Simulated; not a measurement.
Functionals compared on the (100) surface of Ti3AlC in its 1x1 cell (cut with top plane Al + Ti, bottom plane Al + Ti), outermost plane spacing 2.09 Å in the ideal cut (one of several cuts of this face), with 1 Ti, 1 Al a cell over the bulk's ratio, in the program (plane waves, PAW). The structure was relaxed with PBE; the other rows are single points on it. Cutoff 420 eV.

Set-up: 17 atoms, C3Al4Ti10, 12.5 Å thick at the start; mesh 9x9x1; 0.1 eV smearing; dipole correction on; all atoms relaxed; start symmetry kept, larger cells not searched; no spin, no spin-orbit, no U. These notes are the PBE run's.

```json
[
 {"functional": "PBE", "work function of the top face (eV)": "3.67", "rough cost of the single point": "–"},
 {"functional": "LDA", "work function of the top face (eV)": "3.88", "rough cost of the single point": "roughly 80 core-seconds"},
 {"functional": "PBEsol", "work function of the top face (eV)": "3.72", "rough cost of the single point": "very roughly 80 core-seconds"},
 {"functional": "RPBE", "work function of the top face (eV)": "3.57", "rough cost of the single point": "around 100 core-seconds (rough)"}
]
```

The program is a first-principles code.
